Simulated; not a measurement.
Start from Pd in the fcc (Cu type) structure (space group Fm-3m, No. 225; a = 3.945 Å; relaxed with 0.1 eV smearing). Axes: x, y, z lie along the cube axes.

The values are results of Kohn–Sham DFT with the PBE functional, run with PAW and 420 eV plane waves, without spin-orbit coupling, earlier PAW set, not measurements.

Strains are applied to the cell and any free atomic positions relax; under biaxial strain the out-of-plane vector relaxes too; under stress the whole cell relaxes.

One change was made to it. Results:

| quantity | base | after |
|---|---|---|
| energy relative to the base (free energy F) | 0 meV/atom | +0.4 meV/atom |
| shortest interatomic distance | 279.0 pm | 277.5 pm |

Q: Name the change that was made.
A. biaxial strain −0.52 %, plane normal [001], relaxed out of plane
B. isotropic strain −2.55 %
C. uniaxial strain ε_xx = −2.50 %
D. uniaxial stress, 0.5 GPa compression along z

A: A, biaxial strain −0.52 %, plane normal [001], relaxed out of plane. For comparison, the shortest interatomic distance in the other runs: uniaxial stress, 0.5 GPa compression along z gives 278.4 pm; isotropic strain −2.55 % gives 271.9 pm; uniaxial strain ε_xx = −2.50 % gives 275.5 pm.

Beyond what the load breaks, stability against distortions was not tested. The final runs are not spin-polarised.
